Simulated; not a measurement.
The starting structures come from a database of crystals and need not be the phases stable at ambient conditions.

By PBEsol, the system below comes out a metal.

Input:

```xyz
1
Lattice="3.4531 0.0000 0.0000 0.0000 3.5511 0.0000 1.7265 1.7755 2.3383" Properties=species:S:1:pos:R:3 pbc="T T T"
Sn     0.0000     0.0000     0.0000
```

Space group of this cell: Immm. The cell is taken as given; by PBEsol its mean pressure is -3.6 GPa.

These are PBEsol (plane waves, PAW) values and carry that method's errors.

The current runs along the normal of the first two printed vectors; no spin-orbit coupling. Scaled by the factor s: all lengths (ions clamped). The meshes follow the cell: 26×26×26 and 28×26 across at s = 0.98, 24×24×24 and 28×26 across at s = 1.00, 24×24×24 and 26×26 across at s = 1.02.

```
s     mean pressure (GPa)  ballistic conductance per area (both spins) (× 10¹⁵ S/m²)
----  -------------------  ---------------------------------------------------------
0.98                 -1.0                                                       1.23
1.00                 -3.6                                                       1.15
1.02                 -5.5                                                          ?
```

Question: Take the slope of the ballistic conductance per area (both spins) against ln s from the two given rows, extrapolate to s = 1.02, and say what the run there gives.

Answer: Slope = (1.23 − 1.15) / ln 0.98 = -3.96 × 10¹⁵ S/m². The line gives 1.15 + (-3.96) × ln 1.02 = 1.07 × 10¹⁵ S/m². The run gives 1.09 × 10¹⁵ S/m², close to the line. The remaining 0.02 × 10¹⁵ S/m² can come from counting channels on a finite mesh across, which also changes between the rows, so it is no sign of curvature.
